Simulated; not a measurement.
A periodic model of amorphous Si24O48Ta: The frame is taken from the quench, at a set temperature of 300 K (mean kinetic temperature of the stretch 331 K), run with the CHGNet potential and a short-range wall. O atoms were pushed apart under 1.9 Å during the dynamics, to hinder bonds among them. The volume is set by the preparation, not predicted. It is a model cell: composition and starting density were chosen by hand, and all elements were melted together. Formal charges leave 5 electrons over. The stretch lasted under a few ps.

```
TaO48Si24
1.0
   10.32696     0.00000     0.00000
    0.00000    10.32696     0.00000
    0.00000     0.00000    10.32696
Si O Ta
24 48 1
Cartesian
  7.37533   3.28576   4.27749
  3.78386   7.21743   2.83402
  5.35349   1.79151  10.03228
  1.56813   2.08777   1.29850
  6.65464   5.32608   6.56910
  2.85540   9.04962   5.12220
  2.11120   8.88219   8.83229
  5.37257   1.74488   2.84365
  2.72636   2.36013   8.78244
  4.39214   8.53116   8.72694
  0.20808   7.61444   5.70770
  0.11298   3.14793   3.46562
  7.21730   0.30353   4.38944
  5.53764   6.77144   0.55437
  1.91418   9.60860   2.35021
 10.01443  10.04497   7.41571
  0.82472   2.26129   6.29123
  2.00344   4.79131   2.10487
  0.65927   6.22378   9.92720
  4.79606   4.41454   8.99418
  9.81227   5.03008   7.26244
  9.40130   8.81322   3.17888
  8.37276   7.63009   0.71608
  7.33089   9.81412   8.97594
  4.99665   8.09448  10.13748
  1.60088   2.31547   9.98971
  4.87310   5.48059  10.20176
  9.98191   7.69346   4.20260
  6.52287   6.88947   6.07559
  4.93449   1.59554   1.27763
  8.16210   5.10693   7.28707
  2.20647   2.12562   7.21738
  2.91993   5.82640   3.08380
  4.19339   7.47880   7.51195
  0.90899   9.93975   8.45703
  5.16541   6.87101   2.15110
  1.07129   2.65502   4.63934
 10.21165   0.83910   6.31657
  8.75645  10.13798   3.88630
  2.86165   8.31680   1.99540
  9.77691   6.94850   0.34642
  8.06275   8.81757  10.01405
  7.14670   6.58323   0.44971
  2.59489   3.22008   2.07161
  6.38797   3.05538   2.91312
  9.77305   8.57327   6.70712
  6.58927   0.72274   9.80292
  0.61538   4.62212   2.99200
  0.16049   2.17294   2.12959
  3.99791   9.84145   5.96776
  8.49459   0.02672   7.95443
  2.22626   9.91641   3.92617
  8.26072   8.17446   2.18979
  2.17868   0.58313   1.39777
  5.45745   4.95464   7.60665
  8.89955   3.50042   3.83185
  1.75582   8.02611   5.74062
  0.30827   9.23401   2.17546
  5.92317   3.25341   9.48836
  1.53910   7.34065   9.04097
  4.05562   8.01966   4.32684
  1.77135   5.43435   0.64157
  6.63701   9.54958   5.37227
  3.28594   3.88717   8.74901
 10.18340   3.47803   6.83001
  7.20295   1.82591   5.08776
  0.12814   6.07676   6.27680
  6.00998   9.11368   8.11250
  4.05904   1.38604   9.09249
  0.08327   5.20106   8.75061
  6.73358   4.47017   5.15900
  6.29101   0.37169   3.05221
  5.42868   8.38264   6.23167
```

These are PBE, scalar-relativistic without spin-orbit coupling (plane waves to 420 eV, PAW) values and carry that method's errors. Sampling: the zone centre alone; Fermi-Dirac width 0.02 eV; collinear spin, started from a total moment of 1 μB (at the end a net moment of 1.0 μB, with unpaired spins of both signs, a broken-symmetry state; no other order was tried). One k-point is coarse where levels lie close to the Fermi energy, as here: forces can move by some tenths of an eV/Å on a denser mesh.

**Question.** What static pressure (without the ions' kinetic part) does the frame have on this sampling and cutoff?

**Answer.** 0.41 GPa

**Question.** List the forces that the calculation returns.

**Answer.** 
```
atom     Fx     Fy     Fz
----  -----  -----  -----
Si1   -1.85  -1.78  -0.96
Si2   -2.03   0.61   1.72
Si3    1.37  -0.72   0.50
Si4    1.57  -0.11  -0.03
Si5    1.99  -0.73  -0.06
Si6    2.12  -0.52  -0.85
Si7   -0.26  -0.25   2.72
Si8   -0.58   0.14   0.00
Si9    0.20  -0.44  -0.28
Si10  -0.18   1.20  -0.33
Si11  -0.08  -1.87   0.26
Si12  -1.16   1.24  -0.87
Si13   1.35   1.17  -0.94
Si14   0.90  -0.74   0.63
Si15  -0.66  -0.18  -0.48
Si16  -2.26  -1.50  -0.12
Si17  -0.97   0.54  -0.83
Si18   0.25   0.38   2.34
Si19   1.96  -0.55  -1.61
Si20   2.21  -0.50  -0.01
Si21  -1.45  -1.97   0.69
Si22  -0.13   0.98  -0.58
Si23  -0.99  -0.91  -1.30
Si24  -0.54   1.61   0.36
O25   -0.02  -0.21   1.20
O26   -0.14   0.09  -0.34
O27   -0.88   0.11  -0.09
O28   -0.49  -0.04  -0.23
O29    0.41  -1.67   0.01
O30   -0.17   0.65  -1.75
O31   -0.64   0.45  -0.23
O32   -1.15  -0.29   0.06
O33    0.03  -0.13  -1.20
O34    0.29  -0.53   0.05
O35   -0.02   0.41  -0.25
O36    0.87  -0.04  -0.90
O37    0.39  -1.51   2.93
O38    2.19   2.60  -0.94
O39   -0.53  -0.07   0.44
O40    0.24  -0.32  -0.02
O41    0.18  -0.28   0.56
O42   -0.18   1.00  -1.04
O43    0.02  -0.16   0.14
O44   -0.90   0.35  -1.41
O45    1.21   0.84   1.08
O46   -0.57   1.00   0.85
O47    0.46  -0.89  -0.92
O48    0.74   0.68  -0.84
O49    0.10  -0.10  -0.30
O50   -1.21  -0.69   0.43
O51   -0.53  -0.10   1.03
O52   -0.63   0.69   0.00
O53    0.44   0.17   1.75
O54    0.08  -0.63   0.86
O55    0.28   0.18  -0.73
O56    0.08  -0.23   0.36
O57    1.55   0.80   0.14
O58    0.60   0.13   0.37
O59   -1.79  -0.39   0.26
O60   -0.60  -0.73   0.33
O61   -0.30  -0.93  -0.22
O62   -1.66   0.97  -1.36
O63    0.59  -0.11   0.48
O64    0.50   0.59   0.19
O65    0.47  -0.17  -0.03
O66    0.74  -0.35  -0.37
O67    0.48   1.42  -1.49
O68    0.40   0.17  -0.53
O69   -1.34   0.41  -0.22
O70    0.41   0.52   1.76
O71   -0.29   0.39   0.82
O72    0.18  -0.17   0.06
Ta73  -0.68   1.03  -0.72
```
(forces in eV/Å)
